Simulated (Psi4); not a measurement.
Psi4 1.11, PBE0/cc-pvdz: Ca(Cl)(acac)(tmeda) (CC1=CC(C)=[O]->[Ca]2([Cl])([O]1)<-[N](C)(C)CC[N]->2(C)C), 40 atoms. The geometry is a generated start, not checked to be a minimum at this level.

| Quantity | Result |
|---|---|
| task | energy |
| method | pbe0 |
| basis | cc-pvdz |
| scf_type | df (default) |
| guess | auto, which took SAD (default) |
| diis_max_vecs | 10 (default) |
| scf_initial_accelerator | adiis (default) |
| e_convergence | 1e-06 (default) |
| d_convergence | 1e-06 (default) |
| dft_radial_points | 75 (default) |
| dft_spherical_points | 302 (default) |
| basis functions | 370 |
| grid points | 820944 |

On 4 threads. Build: conda-forge: OpenMP (LLVM), MKL, Libint2. One run each, on a shared machine, so no times are given.

Values of memory tried: 8 GB, 4 GB, 2 GB, 1 GB, 0.5 GB, 0.3 GB.

Question: What happens as the memory setting falls?

Answer: It runs down to 0.3 GB, the lowest tried, with the same result. At 8 GB: SCF: fitted integrals in core. From 2 GB down: SCF: fitted integrals on disk.

```csv
memory,path,peak memory
8 GB,SCF: fitted integrals in core,5.0 GiB
4 GB,SCF: fitted integrals in core,3.5 GiB
2 GB,SCF: fitted integrals on disk,2.0 GiB
1 GB,SCF: fitted integrals on disk,1.3 GiB
0.5 GB,SCF: fitted integrals on disk,1.1 GiB
0.3 GB,SCF: fitted integrals on disk,0.92 GiB
```

Peak memory is the kernel's count for the largest process, libraries included and scratch files not. The peak passes the setting at 2 GB, 1 GB, 0.5 GB, 0.3 GB: it is no hard cap.
